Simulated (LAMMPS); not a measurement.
Symmetric tilt boundaries about [1-10] in Cu (fcc) at 0 K, each the lowest of many starting structures.

Computed with classical force field (static), pair style meam, file AlSiMgCuFe.meam (LAMMPS).

```tsv
rotation (°)	energy	Σ	excess volume	plane
38.9	0.586 J/m²	9	0.13 Å	(114)
70.5	0.556 J/m²	3	0.20 Å	(112)
109	0.036 J/m²	3	0.01 Å	(111)
130	0.725 J/m²	11	0.19 Å	(332)
```

Caution (row 38.9): the lowest energy was reached by under three starts, so a lower structure may have been missed.
